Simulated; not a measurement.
Thickness series in SiC

The reference is SiC in the zinc blende structure (space group F-43m, No. 216; a = 4.380 Å). Axes: x, y, z lie along the cube axes.

Free-standing slabs (2 atom(s) a layer) normal to [110] with 15 Å of vacuum; in-plane cell held at bulk.

Level of theory: plane-wave PAW DFT at the PBE level (unnamed code 420 eV), no spin-orbit coupling.

Notes on the quantities. layer's space group: with vacuum.

```csv
case,band gap,layer's space group,thickness between the outermost nuclei
base,1.37 eV,–,–
1 layer,zero,Pmm2 (No. 25),–
2 layers,2.24 eV,Pmn2_1 (No. 31),1.47 Å
3 layers,zero,Pmm2 (No. 25),3.13 Å
4 layers,0.67 eV,Pmn2_1 (No. 31),4.63 Å
5 layers,zero,Pmm2 (No. 25),6.19 Å
6 layers,0.46 eV,Pmn2_1 (No. 31),7.72 Å
7 layers,zero,Pmm2 (No. 25),9.28 Å
```

Whether these cells are dynamically stable was not tested. The final runs are not spin-polarised. Gaps under 0.05 eV, about the width of the smearing, are given as zero. The zero or small gap of SiC can change with the level of theory.
